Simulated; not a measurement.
# NbN (P-6m2): band-structure transport figures

Input:

```
NbN
1.0
    2.94132     0.00000     0.00000
   -1.47066     2.54726     0.00000
    0.00000     0.00000     2.86166
Nb N
1 1
Direct
  0.66667   0.33333   0.50000
  0.33333   0.66667   0.00000
```

Method: PBEsol, rigid bands (plane waves, PAW, scalar-relativistic). Condition of this run: hydrostatic pressure -2 GPa (the target of the relaxation). Cell: cell and atoms relaxed with PBEsol, then loaded as said.

```json
{
  "density of states at the Fermi level": "0.229 states/(eV·cell), both spins",
  "bare Sommerfeld coefficient": "0.27 mJ/(mol of atoms·K²)",
  "drude_plasma_energy": "1.77 (x), 1.77 (y), 1.42 (z) eV",
  "root-mean-square Fermi velocity": "3.1e5 m/s",
  "resistivity times τ": "155 (x), 155 (y), 240 (z) ×10⁻²² Ω·m·s"
}
```

A metal at this level (no band gap); rigid bands, thermally averaged at 300 K, both spins. Spin-orbit coupling is left out. τ is one relaxation time for all states.
